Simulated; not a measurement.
Base system: Rb in the bcc (W type) structure (space group Im-3m, No. 229; a = 5.6710 Å; relaxed with 0.1 eV smearing). Axes: x, y, z lie along the cube axes.

Level of theory: Kohn–Sham DFT with the PBE functional, run with PAW and 420 eV plane waves, without spin-orbit coupling.

Base values:

| Property | Value |
|---|---|
| Pressure | 0.0 GPa |

Now apply this change: tensor shear ε_xz = −3.68 % (engineering shear γ = -0.0736); the atoms relax in the strained cell.

How does this affect the energy relative to the base?

The energy increases by 3.1 meV/atom.

Estimate the effect on the pressure.

The pressure (mean of the normal stresses, compression positive) stays 0.0 GPa.

No phonon test of stability was made. The final runs are not spin-polarised.
